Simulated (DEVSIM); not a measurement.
Structure: In0.49Ga0.51P p-n junction from an implanted or diffused profile, at 250 K.

| layer (left to right) | material | thickness (μm) | Nd (cm⁻³) | τn (s) | τp (s) |
|---|---|---|---|---|---|
| 1 | In0.49Ga0.51P | 55.0 | 1.3e14 | 5.5e-8 | 5.5e-8 |

Added acceptor profile: 4e16 cm⁻³ × exp(−(x − 0 μm)²/(2·(0.11 μm)²)). Left contact: ohmic. Right contact: ohmic. Voltage is applied to the left contact. Recombination: SRH at mid-gap, radiative, Auger. Mobility is μmin + (μ − μmin)/(1 + (N/Nref)^α).

The device is made up for the run: typed textbook-type constants, with dimensions and the other settings drawn at random. Values at 300 K; Nc and Nv go as T^1.5, mobilities as T to minus their exponent, the gap by Varshni's rule with the affinity fixed.

```
parameter         In0.49Ga0.51P
----------------  -------------
gap (eV)                   1.89
affinity (eV)                 4
permittivity               11.8
Nc (cm⁻³)                  9e17
Nv (cm⁻³)                1.3e19
μn (cm²/Vs)                1500
μp (cm²/Vs)                  80
μn,min                      400
μp,min                       15
Nref,n                     2e16
Nref,p                   1.5e17
αn                          0.7
αp                          0.8
T exponent of μn           1.66
T exponent of μp              2
B (cm³/s)                 1e-10
Cn (cm⁶/s)                3e-30
Cp (cm⁶/s)                3e-30
Varshni α (eV/K)         0.0005
Varshni β (K)               250
```

Model (solved in DEVSIM): 1D drift-diffusion, Boltzmann statistics, complete ionisation; no tunnelling, impact ionisation, image-force lowering or self-heating.

The doping Nd of layer 1 was swept, all else fixed.

```
doping Nd of layer 1 (cm^-3)  potential step across the device at zero bias (V)
----------------------------  -------------------------------------------------
3.9e12                                                                    1.530
1.3e13                                                                    1.556
3.9e13                                                                    1.580
1.3e14                                                                    1.606
3.9e14                                                                    1.629
1.3e15                                                                    1.655
3.9e15                                                                    1.677
```

From the first row to the last the potential step across the device at zero bias goes from 1.530 to 1.677.
